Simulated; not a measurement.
A structure of Ti(Si,Ge)2 alloy cell TiGeSi (TiSi2 (C54) type start) off equilibrium:

```xyz
24
Lattice="-4.9404 4.2166 -4.3752 4.9404 4.2166 4.3752 4.9404 4.2166 -4.3752" Properties=species:S:1:pos:R:3 pbc="T T T"
Ti    -2.4702     4.1776    -4.3752
Ti     4.9404     4.1776     0.0000
Ti     2.4702     4.1776    -4.3752
Ti     0.0000     4.1776     0.0000
Ti    -1.2351     6.2859    -2.1876
Ti     1.2351     2.0693    -2.1876
Ti     3.7053     6.2859    -2.1876
Ti     1.2351     6.2859    -6.5628
Ge     2.4702     2.8637     0.0000
Ge     4.9404     7.0803     0.0000
Ge     2.4702     7.0803    -4.3752
Ge     0.0000     7.0803     0.0000
Si     2.4702     5.6085     0.0000
Si     0.0000     5.6085    -4.3752
Si     2.4702     9.8251    -4.3752
Si     0.0000     1.3919     0.0000
Si     1.2351     7.7168    -2.1876
Si     3.7053     3.5002    -2.1876
Si     6.1755     7.7168    -2.1876
Si    -1.2351     3.5002    -2.1876
Ge     1.2351     4.9720    -2.1876
Ge     3.7053     9.1885    -2.1876
Ge     1.2351     9.1885    -6.5628
Ge     3.7053     4.9720     2.1876
```

Calculation: PBE (plane waves to 420 eV, PAW). Scalar-relativistic, without spin–orbit coupling; the runs are not spin-polarised. Its k-point mesh 5×5×5, Fermi–Dirac width 0.05 eV.

What forces act on the atoms (eV/Å, in the order given), and what is the pressure?


```tsv
atom	Fx	Fy	Fz
Ti1	0.000	0.268	0.000
Ti2	0.000	0.268	0.000
Ti3	0.000	0.268	0.000
Ti4	0.000	0.268	0.000
Ti5	0.000	0.268	0.000
Ti6	0.000	0.268	0.000
Ti7	0.000	0.268	0.000
Ti8	0.000	0.268	0.000
Ge9	0.000	-0.268	0.000
Ge10	0.000	-0.268	0.000
Ge11	0.000	-0.268	0.000
Ge12	0.000	-0.268	0.000
Si13	0.000	0.000	0.000
Si14	0.000	0.000	0.000
Si15	0.000	0.000	0.000
Si16	0.000	0.000	0.000
Si17	0.000	0.000	0.000
Si18	0.000	0.000	0.000
Si19	0.000	0.000	0.000
Si20	0.000	0.000	0.000
Ge21	0.000	-0.268	0.000
Ge22	0.000	-0.268	0.000
Ge23	0.000	-0.268	0.000
Ge24	0.000	-0.268	0.000
```

Pressure: -0.46 GPa.
